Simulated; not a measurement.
The parent structure is ZnCu$_{2}$SnS$_{4}$ (space group I-4, No. 82; a = 5.374 Å, c = 10.754 Å). Axes: x, y, z lie along a, b, c of the conventional cell.

Perturbation: a pure shear with ε_xz = ε_zx = -0.0016; the atoms relax in the strained cell.

Levels (PAW): PBEsol (420 eV, spin-orbit coupling left out); r2SCAN (500 eV, spin-orbit coupling left out); HSE06 (420 eV, spin-orbit coupling left out); PBEsol+SOC (420 eV, spin-orbit coupling included).

One geometry, relaxed with PBEsol, under each level:

The valence-band top lists the three highest levels at Γ (Kramers pairs under SOC), from the VBM.

```tsv
level	band gap	lowest conduction level above the VBM at special points	valence-band top at Γ	pressure
PBEsol	0.11 eV	Γ 0.11 eV; R₂ 0.50 eV; V₂ 0.50 eV; Z 1.16 eV	0.00, -0.05, -0.05 eV	0.00 GPa
r2SCAN	?	?	–	?
HSE06	1.25 eV	Γ 1.25 eV; R₂ 1.60 eV; V₂ 1.60 eV	–	–
PBEsol+SOC	0.10 eV	Γ 0.10 eV; R₂ 0.49 eV; V₂ 0.49 eV; Z 1.16 eV	0.00, -0.05, -0.07 eV	-0.03 GPa
```

Problem. Give the withheld r2SCAN results.

Solution. 
- r2SCAN, band gap: 0.45 eV
- r2SCAN, lowest conduction level above the VBM at special points: Γ 0.45 eV; R₂ 0.75 eV; V₂ 0.75 eV; Z 1.36 eV
- r2SCAN, pressure: 1.52 GPa

Single points use the geometry relaxed with PBEsol. Their cutoffs differ, which shifts pressures a little. The spin-orbit shifts are approximate. Whether these cells are dynamically stable was not tested. The runs without spin-orbit coupling are not spin-polarised. The zero or small gap of ZnCu2SnS4 may open or grow at a better level of theory. Labels are those of the standard path for the cell's own space group.
